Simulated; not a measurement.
I on the 1x1 (100) surface of rock-salt TiC (cut with top plane C + Ti), one in a 2x2 cell, energies for each (37.6 Å²). Energies are against ½ I2(g), without zero-point or thermal terms; each row is named by its start.

Host crystal: rock-salt TiC, a metal or without a clear band gap (PBE).

Computed with PBE (plane waves to 420 eV, PAW).

Set-up: 33 atoms, 6.6 Å thick at the start under the adsorbate (thin: gaps and levels are the slab's own); mesh 5x5x1; 0.1 eV smearing; dipole correction on; 16 atoms held, the rest relaxed; each run with such symmetry as its start has; no spin, no spin-orbit, no U, no dispersion correction.

A negative adsorption energy means that the adsorbate is more stable on the surface than in its reference. Starts that drift may end in the same place. Heights count from the host atoms within 0.3 Å of the top one.

```
starting site             E_ads (eV)  height (Å)  nearest host atom (Å)  bonded to  Δ work function (eV)  lateral drift (Å)
------------------------  ----------  ----------  ---------------------  ---------  --------------------  -----------------
top C                          -0.40        2.31                 C 2.21   C + 4 Ti                 -0.54                0.0
top Ti                         -0.18        2.87                Ti 2.77         Ti                  1.69                0.0
hollow C-C-Ti-Ti               -0.29        2.59                Ti 3.00       2 Ti                  1.10                0.0
bridge C-Ti (span 2.2 Å)       -0.40        2.31                 C 2.22   C + 4 Ti                 -0.54                1.1
```
